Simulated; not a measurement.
Starting structure for a constructed model of the (0001) surface of hcp Ru, a pseudomorphic layer of Al in the host's stacking (bottom of the slab: a bare face, its two planes held).

```xyz
7
Lattice="2.7214 0.0000 0.0000 -1.3607 2.3568 0.0000 0.0000 0.0000 29.5000" Properties=species:S:1:pos:R:3 pbc="T T T"
Ru     1.3607     0.7856     8.2309
Ru     0.0000     1.5712    10.3775
Ru     1.3607     0.7856    12.5240
Ru     0.0000     1.5712    14.6705
Ru     1.3607     0.7856    16.8170
Ru     0.0000     1.5712    18.9635
Al     1.3607     0.7856    21.2691
```

Method: PBE (plane waves to 420 eV, PAW).

Model: 7-atom slab, 13.0 Å thick at the start with caps and adatoms (thin: gaps and levels are the slab's own), 16x16x1 mesh, Fermi-Dirac 0.1 eV, dipole correction, 2 atoms held, the rest relaxed; start symmetry kept, larger cells not searched; no spin, no spin-orbit, no U. Held atoms (counted from 1): 1, 2.

Question: Which atoms move most when this structure relaxes, how far, and what energy is gained?

Answer: the energy falls by 0.058 eV. In PBE it is, or lies within 0.01 eV a 1x1 cell of, the lowest of the 2 structures of its composition computed so far; subsurface sites and larger cells were not tried. Moves over a fifth of the largest (Å, atoms counted from 1):

| atom | Δx | Δy | Δz |
|---|---|---|---|
| Al7 | 0.00 | 0.00 | -0.18 |

Path of the relaxation:

```json
[
 {"step": "1", "E − E_final (eV)": "0.058", "largest force component (eV/Å)": "0.599"},
 {"step": "2", "E − E_final (eV)": "0.007", "largest force component (eV/Å)": "0.301"},
 {"step": "3", "E − E_final (eV)": "0.000", "largest force component (eV/Å)": "0.051"},
 {"step": "4", "E − E_final (eV)": "0.000", "largest force component (eV/Å)": "0.004"}
]
```
